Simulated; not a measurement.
A 64-atom cell of Y on the Ti site in rock-salt TiC, charge 0, off equilibrium (a step of a relaxation). Level of theory: PBE, PAW (plane waves to 420 eV). 4×4×4 shifted k-points, no spin polarisation. The relaxation began from host sites. No random moves were made, so the site's symmetry is held.

```
64
Lattice="8.666 0.000 0.000 0.000 8.666 0.000 0.000 0.000 8.666" Properties=species:S:1:pos:R:3 pbc="T T T"
Y      0.000     0.000     0.000
Ti     0.000     2.183     2.183
Ti     2.183     0.000     2.183
Ti     2.183     2.183     0.000
C      0.000     0.000     2.267
C      0.000     2.267     0.000
C      2.267     0.000     0.000
C      2.169     2.169     2.169
Ti     0.000     0.000     4.333
Ti     0.000     2.183     6.483
Ti     2.183     0.000     6.483
Ti     2.166     2.166     4.333
C      0.000     0.000     6.400
C      0.000     2.167     4.333
C      2.167     0.000     4.333
C      2.169     2.169     6.497
Ti     0.000     4.333     0.000
Ti     0.000     6.483     2.183
Ti     2.166     4.333     2.166
Ti     2.183     6.483     0.000
C      0.000     4.333     2.167
C      0.000     6.400     0.000
C      2.167     4.333     0.000
C      2.169     6.497     2.169
Ti     0.000     4.333     4.333
Ti     0.000     6.483     6.483
Ti     2.166     4.333     6.500
Ti     2.166     6.500     4.333
C      0.000     4.333     6.499
C      0.000     6.499     4.333
C      2.167     4.333     4.333
C      2.169     6.497     6.497
Ti     4.333     0.000     0.000
Ti     4.333     2.166     2.166
Ti     6.483     0.000     2.183
Ti     6.483     2.183     0.000
C      4.333     0.000     2.167
C      4.333     2.167     0.000
C      6.400     0.000     0.000
C      6.497     2.169     2.169
Ti     4.333     0.000     4.333
Ti     4.333     2.166     6.500
Ti     6.483     0.000     6.483
Ti     6.500     2.166     4.333
C      4.333     0.000     6.499
C      4.333     2.167     4.333
C      6.499     0.000     4.333
C      6.497     2.169     6.497
Ti     4.333     4.333     0.000
Ti     4.333     6.500     2.166
Ti     6.500     4.333     2.166
Ti     6.483     6.483     0.000
C      4.333     4.333     2.167
C      4.333     6.499     0.000
C      6.499     4.333     0.000
C      6.497     6.497     2.169
Ti     4.333     4.333     4.333
Ti     4.333     6.500     6.500
Ti     6.500     4.333     6.500
Ti     6.500     6.500     4.333
C      4.333     4.333     6.500
C      4.333     6.500     4.333
C      6.500     4.333     4.333
C      6.497     6.497     6.497
```

Problem. Which atoms (counted from 1) feel the largest forces, and how much energy is released by the end of this relaxation?

Solution. 
| atom | Fx | Fy | Fz | size (eV/Å) |
|---|---|---|---|---|
| C14 | 0.00 | 0.16 | 0.00 | 0.16 |
| C15 | 0.16 | 0.00 | 0.00 | 0.16 |
| C21 | 0.00 | 0.00 | 0.16 | 0.16 |
| C23 | 0.16 | 0.00 | 0.00 | 0.16 |
| C30 | 0.00 | -0.16 | 0.00 | 0.16 |
| C29 | 0.00 | 0.00 | -0.16 | 0.16 |
| C37 | 0.00 | 0.00 | 0.16 | 0.16 |
| C38 | 0.00 | 0.16 | 0.00 | 0.16 |
| C47 | -0.16 | 0.00 | 0.00 | 0.16 |
| C45 | 0.00 | 0.00 | -0.16 | 0.16 |
| C55 | -0.16 | 0.00 | 0.00 | 0.16 |
| C54 | 0.00 | -0.16 | 0.00 | 0.16 |
Relaxation lowers the energy by 0.033 eV.
